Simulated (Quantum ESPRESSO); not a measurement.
**Short convergence ladders for a (110) slab of MgSc (cut from a parent of space group no. 221; 4 atoms in the cell)**

```xyz
4
Lattice="3.6144 0.0000 0.0000 0.0000 5.1116 0.0000 0.0000 0.0000 16.5558" Properties=species:S:1:pos:R:3 pbc="T T T"
Mg     0.0000     1.2779     7.0000
Sc     1.8072     3.8337     7.0000
Mg     0.0000     3.8337     9.5558
Sc     1.8072     1.2779     9.5558
```

Base method: PBEsol, PseudoDojo standard norm-conserving (PBESOL) pseudopotentials (plane waves; Quantum ESPRESSO).

Base settings: ecutwfc = 85 Ry; occupations = smearing; smearing = gaussian; degauss = 0.0073499 Ry; mixing_mode = local-TF; potentials = {Mg: Mg.upf, Sc: Sc.upf}; K_POINTS = automatic 4 3 1 0 0 0; conv_thr = 1e-10 Ry; mixing_beta = 0.3.

The count of work is k-points × plane waves × bands × iterations; it is no time. Core times come from one kind of shared machine, to one figure; runs under 30 s give none.

**The vacuum**

The mesh stays at the base's, so the ladder's end is converged at best in this setting alone. It has one k-point along the surface normal: at 3 and 5 Å, where the slabs still interact, the differences also hold the error of that sampling.

Only quantities that move along the ladder and can be compared are tabulated.

```tsv
vacuum between outermost atoms (Å)	free energy less the last step's (meV/atom)	largest difference of a force vector from the last step's (eV/Å)	count of work / last	core time / last (rough)
3.0	-475.21	1.041	0.093	0.09
5.0	-66.30	0.457	0.11	0.09
14.0	-0.03	0.013	0.41	0.3
30.0	0.00	0.000	1.0	1
```

Smallest vacuum between outermost atoms (Å) that holds the free energy within 0.5 meV/atom of the last step, with all finer ones: 14.0, at 0.41 of the last step's count of work and about 0.3 of the last step's time; the step before is off by 66 meV/atom.

Smallest vacuum between outermost atoms (Å) that holds the forces within 0.02 eV/Å: not settled: the last two steps still differ by 0.013 eV/Å, over half the tolerance, so the ladder does not show it.

**The k-point mesh**

Only quantities that move along the ladder and can be compared are tabulated.

| K_POINTS | free energy less the last step's (meV/atom) | largest difference of a force vector from the last step's (eV/Å) | count of work / last | core time / last (rough) |
|---|---|---|---|---|
| automatic 2 2 1 0 0 0 | -88.72 | 0.162 | 0.11 | 0.3 |
| automatic 4 3 1 0 0 0 | 8.21 | 0.023 | 0.22 | 0.2 |
| automatic 5 4 1 0 0 0 | 0.91 | 0.039 | 0.26 | 0.5 |
| automatic 12 9 1 0 0 0 | 0.00 | 0.000 | 1.0 | 1 |

The core times of this ladder scatter too much to rank the coarser meshes by cost; the count of work does not suffer from this.

Coarsest K_POINTS that holds the free energy within 2 meV/atom of the last step, with all finer ones: automatic 5 4 1 0 0 0, at 0.26 of the last step's count of work; the step before is off by 8.2 meV/atom.

Coarsest K_POINTS that holds the forces within 0.02 eV/Å: not settled: the last two steps still differ by 0.039 eV/Å, over half the tolerance, so the ladder does not show it.

On the base run: the starting cell comes from a database of computed structures (which also holds hypothetical and non-ambient phases and stackings), without a prior relaxation at this level. The slab is cut from that crystal, and its faces are unrelaxed. Its lattice was rescaled by up to half a per cent. Without a gap this mesh is coarse (it stands for a supercell whose shortest in-plane vector is 14 Å).
